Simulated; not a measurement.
# FePt (0 0 1) on cubic SrTiO3 (0 0 1) (film strained to the substrate, faces as cut; started ferromagnetic)

A periodic stack without vacuum, FePt (0 0 1) on cubic SrTiO3 (0 0 1) (film strained to the substrate, faces as cut; started ferromagnetic): substrate slab Sr4O10Ti3, film Fe6Pt4, surface cells [[0, 1], [-1, 0]] and [[-1, 1], [-1, -1]], film strained by +2.1 and +2.1 %, faces OSr/OSr and Fe/Fe as cut (like faces can put a slab off its formula).

The start was prepared with a machine-learned potential, and the result is one local minimum, with the in-plane cell held and forces under 0.04 eV/Å; the film can end far from its bulk form.

These are PBE (plane waves to 420 eV, PAW) values and carry that method's errors. Scalar-relativistic, without spin–orbit coupling; PBE gaps are too small against experiment. Its k-point mesh 8×8×1, Fermi–Dirac width 0.05 eV.

interface area: 15.5 Å²
period: 24.00 Å
gaps between the outermost planes at the two interfaces: 1.95 and 1.94 Å
Fe–Sr contacts across the interfaces within 1.22 times the sum of covalent radii: 10, mean 3.46 Å
Fe–O contacts across the interfaces within 1.22 times the sum of covalent radii: 2, mean 1.95 Å

```xyz
27
Lattice="3.9361 0.0010 -0.0743 0.0009 3.9355 0.0992 -1.4864 1.3273 24.0725" Properties=species:S:1:pos:R:3 pbc="T T T"
Sr    -0.0793     4.3927     1.5018
O      1.8847     2.4417     1.0791
Sr    -0.0102     4.2984     5.2430
Ti     1.9208     2.3833     3.1514
O     -0.0468     2.3833     3.1705
O      1.9216     4.3528     3.1831
O      1.9581     2.3345     5.0998
Sr     0.0627     4.2009     9.0991
Ti     1.9934     2.2817     7.0851
O      0.0268     2.2826     7.1207
O      1.9950     4.2510     7.1328
O      2.0337     2.2332     9.0668
Sr     0.1336     4.1072    12.8389
Ti     2.0699     2.1834    11.0175
O      0.1035     2.1829    11.0690
O      2.0708     4.1511    11.0817
O      2.1164     2.1315    13.0842
Fe     2.1559     2.0842    15.0301
Fe     0.2266     4.0295    15.7308
Fe     2.2573     1.9762    19.0371
Fe     0.2921     3.9412    19.2006
Pt     2.2230     3.9910    17.2604
Pt     0.2536     2.0228    17.2480
Fe     2.3240     1.8890    22.5071
Fe     0.3647     3.8184    23.2086
Pt     2.2951     3.8949    20.9898
Pt     0.3266     1.9260    20.9774
```
Starting moments (μB, in the order of the record's atoms Sr O Sr Ti O O O Sr Ti O O O Sr Ti O O O Fe Fe Fe Fe Pt Pt Fe Fe Pt Pt): 0.0 0.0 0.0 0.0 0.0 0.0 0.0 0.0 0.0 0.0 0.0 0.0 0.0 0.0 0.0 0.0 0.0 2.9 2.9 2.9 2.9 0.3 0.3 2.9 2.9 0.3 0.3.
